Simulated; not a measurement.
Consider BAs in the zinc blende structure (space group F-43m, No. 216; a = 4.768 Å).

Calculations: unnamed code, PBEsol, PAW, cutoff 420 eV, no SOC.

For the base:

```
Item                           Result
---------  --------------------------
Pressure                     0.00 GPa
Band gap                      1.08 eV
Hole mass  0.22, 0.23, 0.23 mₑ (at Γ)
```

One thing is altered: every lattice vector is stretched by 1.00 %; the atoms relax in the strained cell.

Question: Estimate the effect on the pressure, band gap, energy relative to the base and hole mass.

Answer: The pressure goes from zero to -3.94 GPa; the band gap goes up by 0.03 eV, from 1.08 eV to 1.11 eV; the energy grows by 5.2 meV/atom; the hole mass (degenerate bands, along [100]) changes from 0.22, 0.23, 0.23 mₑ (at Γ) to 0.21, 0.23, 0.23 mₑ (at Γ).

Effective masses come from finite differences of ±0.01 Å⁻¹. Stability against distortions was not tested.
